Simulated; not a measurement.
Consider this model of amorphous Si20O38 on rock-salt TiN (111). The frame is taken from a snapshot of dynamics held at 300 K (mean kinetic temperature of the stretch 322 K), run with the CHGNet potential and a short-range wall. O and N atoms were pushed apart under 1.9 Å during the dynamics, to hinder bonds among them. The film was packed at a set density and make-up, and crystal atoms are held in the hot stages. The stretch lasted under a few ps.

```xyz
130
Lattice="9.0090 0.0000 0.0000 0.0000 10.4027 0.0000 0.0000 0.0000 18.3759" Properties=species:S:1:pos:R:3 pbc="T T T"
N      1.4219     0.8642     0.4596
N      0.0936     3.6409     0.0716
N      1.5234     6.0193     0.4732
N      0.0233     8.8710     0.4183
N      4.7563     0.5935     0.1667
N      3.2209     3.4310     0.3927
N      4.6940     6.1832     0.2315
N      3.1714     8.6164     0.4758
N      7.6234     0.7916     0.1472
N      5.9099     3.7918     0.2244
N      7.6744     6.1420     0.3486
N      6.0608     8.8101     0.3043
N      0.0000     0.0000     2.7519
N      1.5015     2.6007     2.7519
N      0.0000     5.2014     2.7519
N      1.5015     7.8021     2.7519
N      3.0030     0.0000     2.7519
N      4.5045     2.6007     2.7519
N      3.0030     5.2014     2.7519
N      4.5045     7.8021     2.7519
N      6.0060     0.0000     2.7519
N      7.5075     2.6007     2.7519
N      6.0060     5.2014     2.7519
N      7.5075     7.8021     2.7519
N      1.5399     4.2712     5.2204
N      0.0202     1.7163     5.1418
N      1.4394     9.5460     5.2453
N      0.0738     6.9172     5.2272
N      4.5235     4.3252     5.1027
N      2.9564     1.7419     5.1536
N      4.5740     9.5173     5.2027
N      3.0116     6.9091     5.2739
N      7.5088     4.2799     5.2858
N      5.9828     1.7390     5.2746
N      7.4185     9.4834     5.2158
N      6.1202     6.9174     5.3615
Ti     0.0579     1.8194     1.5879
Ti     1.6419     4.2838     1.4191
Ti     8.9476     7.1241     1.6895
Ti     1.7005     9.4596     1.4730
Ti     3.0209     1.6101     1.6448
Ti     4.4420     4.3116     1.5950
Ti     3.0546     6.9658     1.2431
Ti     4.5168     9.5533     1.4613
Ti     6.1614     1.8049     1.4394
Ti     7.4614     4.5093     1.4813
Ti     5.9966     7.1343     1.4003
Ti     7.5099     9.5247     1.6087
Ti     1.5015     0.8669     3.9779
Ti     0.0000     3.4676     3.9779
Ti     1.5015     6.0683     3.9779
Ti     0.0000     8.6690     3.9779
Ti     4.5045     0.8669     3.9779
Ti     3.0030     3.4676     3.9779
Ti     4.5045     6.0683     3.9779
Ti     3.0030     8.6690     3.9779
Ti     7.5075     0.8669     3.9779
Ti     6.0060     3.4676     3.9779
Ti     7.5075     6.0683     3.9779
Ti     6.0060     8.6690     3.9779
Ti     0.1013    10.3659     6.5746
Ti     1.4001     2.6347     6.5258
Ti     0.0350     5.2672     6.4330
Ti     1.4855     7.8219     6.4737
Ti     2.9677    10.3593     6.3699
Ti     4.5068     2.6226     6.2716
Ti     2.9446     5.1252     6.3429
Ti     4.4478     7.8871     6.3079
Ti     6.0274     0.0045     6.4081
Ti     7.6764     2.3823     6.5005
Ti     5.9829     5.0555     6.2854
Ti     7.7159     7.8431     6.3347
Si     6.2528     3.0039    12.2308
Si     5.5429     0.5270    10.2962
Si     2.2530     7.9382    14.0044
Si     4.8566     8.7124    12.5442
Si     6.3646     5.9239    14.9858
Si     8.6305     2.1241    14.1093
Si     6.0954     6.7819     8.3221
Si     6.1210    10.3613    17.8705
Si     0.0551     5.4817    18.0565
Si     6.3689     6.1766    11.4452
Si     8.8164     6.1369    12.9805
Si     0.0344     9.7662    14.9974
Si     1.7970     3.7835    12.8907
Si     3.3858     2.7824    11.4224
Si     5.4299     4.9503    17.5582
Si     0.4120     3.4502    16.7217
Si     6.3510     8.9108    15.1163
Si     3.3261     2.8308    17.2419
Si     3.6168     5.3163    14.9685
Si     0.1719     0.0269    18.0973
O      8.9680     3.5844     7.3959
O      3.3338     8.5190    12.9301
O      8.5417     0.5353    13.9740
O      1.5385     0.7477     7.4473
O      8.4502     2.6887    15.6355
O      7.4716     6.1561     7.6790
O      0.1060    10.3466    16.4623
O      1.5823     6.0743     7.4317
O      6.1712     8.4113     7.8988
O      7.3329     2.7898    13.3944
O      5.4132     7.2230    12.2948
O      3.8771     4.6162    16.4370
O      7.4217     0.8273     7.6274
O      1.5502     9.1814    14.6953
O      7.9143     6.6965    11.6359
O      3.0260     3.4798     7.2978
O      5.0565     9.5822    11.2235
O      2.5992     4.3078    14.1708
O      5.8791     7.4444    15.4459
O      5.0071     5.3514    14.2510
O      8.9913     8.5964     7.4773
O      5.8789     6.4170     9.9093
O      6.5612     5.1108    16.4021
O      4.7612     6.1794     7.5441
O      0.4813     4.7107    12.5004
O      2.9945     8.7631     7.3848
O      5.5974     9.5374    13.7843
O      2.8963     6.7803    15.0654
O      0.3147     5.0918    16.4352
O      0.9998     7.1829    13.3355
O      7.7703     5.9183    14.1293
O      1.0675     2.4853    13.5772
O      4.6501     2.8014    12.7280
O      6.3897     1.7176    11.1313
O      6.3283     4.5789    11.6552
O      6.1436    10.1161    16.2102
O      1.8262     2.6460    16.6207
O      7.9532     8.5642    14.8648
```

These are PBE, scalar-relativistic without spin-orbit coupling (plane waves to 420 eV, PAW) values and carry that method's errors. Sampling: a 2×2×1 Γ-centred mesh; Fermi-Dirac width 0.1 eV; no spin polarisation.

**Question.** What static pressure (without the ions' kinetic part) does the frame have on this sampling and cutoff?

**Answer.** 19.6 kbar

**Question.** Predict the force on each atom.

**Answer.** 
| atom | Fx | Fy | Fz |
|---|---|---|---|
| N1 | 0.93 | -0.17 | 0.29 |
| N2 | -0.47 | 0.37 | 1.11 |
| N3 | -1.56 | 0.24 | -0.81 |
| N4 | 0.68 | -0.64 | 0.81 |
| N5 | -1.02 | 3.03 | 1.52 |
| N6 | -1.81 | 0.46 | 2.79 |
| N7 | -0.21 | -1.17 | 0.16 |
| N8 | -1.69 | 0.62 | 0.21 |
| N9 | -1.11 | -0.16 | 0.45 |
| N10 | 1.16 | -2.62 | 2.20 |
| N11 | -0.21 | 0.38 | 0.40 |
| N12 | 0.76 | -0.43 | 0.92 |
| N13 | 0.15 | 0.65 | 0.65 |
| N14 | 0.45 | 0.07 | -0.30 |
| N15 | 0.11 | 0.17 | -0.08 |
| N16 | 0.68 | 0.29 | -0.03 |
| N17 | 0.38 | -0.66 | 0.46 |
| N18 | 0.57 | -0.38 | -0.44 |
| N19 | -0.12 | 0.41 | -0.40 |
| N20 | 0.27 | -0.36 | -0.46 |
| N21 | 0.26 | 0.62 | 0.22 |
| N22 | 0.26 | 0.50 | -0.63 |
| N23 | 0.28 | 0.55 | -0.12 |
| N24 | -1.09 | 0.51 | 0.69 |
| N25 | -0.91 | 0.70 | 0.04 |
| N26 | -0.02 | -0.22 | 1.50 |
| N27 | 0.89 | -0.02 | -0.23 |
| N28 | -0.22 | 0.27 | -0.63 |
| N29 | -0.48 | -0.17 | 1.08 |
| N30 | 0.75 | -0.12 | 0.92 |
| N31 | -0.92 | 0.64 | 0.10 |
| N32 | 0.31 | 0.60 | -0.77 |
| N33 | 0.13 | 0.22 | -0.71 |
| N34 | 0.95 | -0.65 | -0.46 |
| N35 | 1.06 | 1.03 | 0.46 |
| N36 | -1.17 | -0.09 | -1.66 |
| Ti37 | -0.75 | 0.11 | 0.13 |
| Ti38 | 0.18 | -0.03 | 0.96 |
| Ti39 | 1.61 | -0.58 | -1.31 |
| Ti40 | -0.35 | -0.43 | 0.36 |
| Ti41 | -0.08 | 1.40 | -1.82 |
| Ti42 | 1.25 | 0.01 | 0.15 |
| Ti43 | 0.52 | -0.87 | 0.10 |
| Ti44 | 0.05 | -0.08 | 0.27 |
| Ti45 | -1.38 | 0.17 | 0.18 |
| Ti46 | -0.74 | -1.44 | 1.07 |
| Ti47 | 0.35 | -0.60 | -0.45 |
| Ti48 | 0.47 | -0.15 | 0.85 |
| Ti49 | -0.45 | -0.06 | -0.20 |
| Ti50 | -0.49 | 0.29 | -0.05 |
| Ti51 | 0.07 | -0.19 | -0.14 |
| Ti52 | -0.27 | 0.15 | 0.38 |
| Ti53 | 0.55 | -0.25 | -0.11 |
| Ti54 | 0.09 | -0.23 | -0.33 |
| Ti55 | 0.59 | -0.11 | -0.28 |
| Ti56 | 0.20 | 0.01 | -0.30 |
| Ti57 | -0.57 | 0.13 | 0.69 |
| Ti58 | 0.75 | -0.63 | -0.39 |
| Ti59 | -0.03 | 0.26 | 0.23 |
| Ti60 | 0.50 | -0.61 | -0.51 |
| Ti61 | -1.12 | 0.27 | -0.67 |
| Ti62 | 1.11 | -0.48 | -0.77 |
| Ti63 | 0.57 | -0.36 | 0.27 |
| Ti64 | 0.91 | -0.62 | 0.13 |
| Ti65 | -0.16 | 0.14 | -0.14 |
| Ti66 | -1.39 | 0.15 | 0.25 |
| Ti67 | 0.06 | 0.49 | 0.83 |
| Ti68 | 0.37 | -0.72 | 0.54 |
| Ti69 | 0.65 | 0.29 | 0.60 |
| Ti70 | -1.37 | 0.74 | 0.15 |
| Ti71 | 0.58 | 0.87 | -0.49 |
| Ti72 | -1.93 | -0.50 | 0.35 |
| Si73 | -1.58 | -0.82 | -0.80 |
| Si74 | -0.43 | -0.03 | -0.23 |
| Si75 | 0.50 | -1.49 | 0.44 |
| Si76 | 1.33 | 0.60 | 0.88 |
| Si77 | 0.50 | 0.91 | 0.44 |
| Si78 | -1.11 | 0.54 | 0.91 |
| Si79 | -0.31 | 1.61 | 2.83 |
| Si80 | 0.93 | -1.42 | -2.50 |
| Si81 | 1.70 | -0.40 | -2.15 |
| Si82 | 0.38 | 1.44 | -0.87 |
| Si83 | 1.19 | 0.85 | -3.16 |
| Si84 | 1.07 | -0.73 | -0.92 |
| Si85 | -0.92 | -0.27 | 0.14 |
| Si86 | 1.79 | -0.37 | 1.01 |
| Si87 | -2.07 | 1.64 | -0.86 |
| Si88 | -0.45 | -0.67 | -0.64 |
| Si89 | 0.52 | 2.01 | -0.77 |
| Si90 | 0.92 | -0.63 | -2.50 |
| Si91 | -3.20 | -0.40 | 0.24 |
| Si92 | -1.40 | -0.84 | -3.31 |
| O93 | -0.04 | -1.21 | 0.63 |
| O94 | -1.97 | -0.44 | 0.61 |
| O95 | 0.03 | -1.19 | 0.22 |
| O96 | 0.33 | 1.22 | 0.33 |
| O97 | 0.22 | 0.28 | 0.91 |
| O98 | -0.22 | -0.90 | -0.65 |
| O99 | 0.44 | 0.67 | 1.69 |
| O100 | -0.38 | -0.09 | -0.43 |
| O101 | -0.69 | -0.96 | -1.13 |
| O102 | -0.15 | 0.29 | -0.44 |
| O103 | 0.83 | -1.59 | -0.06 |
| O104 | 1.06 | -0.26 | 1.51 |
| O105 | 0.39 | 0.15 | -1.56 |
| O106 | -0.61 | 1.31 | 0.76 |
| O107 | 0.81 | -0.62 | 1.36 |
| O108 | 0.25 | -0.56 | 1.11 |
| O109 | 0.39 | 1.60 | -1.11 |
| O110 | 1.07 | 1.49 | 1.06 |
| O111 | -0.76 | -2.02 | 0.35 |
| O112 | 2.98 | 0.00 | -1.07 |
| O113 | 0.78 | 0.75 | 0.38 |
| O114 | 0.31 | 0.31 | -1.36 |
| O115 | -0.24 | 0.50 | -1.11 |
| O116 | -0.14 | -0.64 | 0.29 |
| O117 | 0.39 | 0.61 | -0.01 |
| O118 | 0.43 | -0.62 | 0.29 |
| O119 | 0.19 | -1.10 | -0.01 |
| O120 | 0.06 | 1.17 | -0.74 |
| O121 | 0.25 | 0.27 | 0.63 |
| O122 | -0.85 | -0.98 | -1.12 |
| O123 | -2.61 | -0.70 | 2.05 |
| O124 | 0.68 | -0.23 | -1.00 |
| O125 | -0.75 | 0.57 | -1.73 |
| O126 | 0.21 | 0.81 | 0.49 |
| O127 | -0.23 | -1.62 | 0.55 |
| O128 | 0.14 | -0.16 | 1.04 |
| O129 | -0.31 | 0.40 | -0.70 |
| O130 | -0.03 | 0.96 | 0.03 |
(forces in eV/Å)
